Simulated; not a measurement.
Take a 16-atom supercell of Cu₃Au in the Cu3Au type structure (space group Pm-3m, No. 221; a = 3.713 Å) at its relaxed geometry as the base.

Calculations: PBEsol/PAW, without spin-orbit coupling.

Before the change:

- Mean distance from the defect site to its nearest host atoms: 2.63 Å
- Pressure: -0.1 GPa

Modification: one Cu atom is replaced by Bi, atoms relaxed at fixed cell, starting from a slightly rattled geometry.

Tabulated Pauling electronegativity and covalent radius: Cu 1.90, 1.32 Å; Bi 2.02, 1.48 Å.

Task: Predict the new mean distance from the defect site to its nearest host atoms.

Result: The mean distance from the defect site to its nearest host atoms grows by 0.09 Å (2.63 Å → 2.72 Å).

Task: What happens to the pressure?

Result: The pressure grows by 14.2 GPa to 14.1 GPa.

In so small a cell the defect repeats every few ångströms: this is an ordered compound, not a dilute defect. The final runs are not spin-polarised. The defect cell is not spin-polarised.
